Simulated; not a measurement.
# CsI, response to strain

Take CsI in the CsCl type structure (space group Pm-3m, No. 221) as the base.

```
CELL_PARAMETERS angstrom
      4.66692     0.00000     0.00000
      0.00000     4.66692     0.00000
      0.00000     0.00000     4.66692
ATOMIC_POSITIONS crystal
  Cs 0.00000 0.00000 0.00000
  I  0.50000 0.50000 0.50000
```

Cartesian axes are those of the cell as printed.

Strains are applied to the cell and any free atomic positions relax; under stress the whole cell relaxes.

All numbers come from DFT with PBE, PAW potentials and a 420 eV plane-wave cutoff, spin-orbit coupling left out.

Candidates:
(a) strain tensor (xx, yy, zz, yz, xz, xy) = (−1.44, −0.41, −0.73, +0.22, −0.12, +0.16) %
(b) uniaxial stress, 2 GPa compression along x
(c) isotropic strain +2.32 %
(d) isotropic strain +1.40 %

Base values:

* **Band gap**: 3.69 eV

Question: Order them by band gap, lowest first.

Answer: (b) uniaxial stress, 2 GPa compression along x (3.37 eV), (c) isotropic strain +2.32 % (3.50 eV), (d) isotropic strain +1.40 % (3.57 eV), (a) strain tensor (xx, yy, zz, yz, xz, xy) = (−1.44, −0.41, −0.73, +0.22, −0.12, +0.16) % (3.74 eV)

Spin-orbit coupling, missing from the scalar runs, can matter with I. Beyond what the load breaks, stability against distortions was not tested.
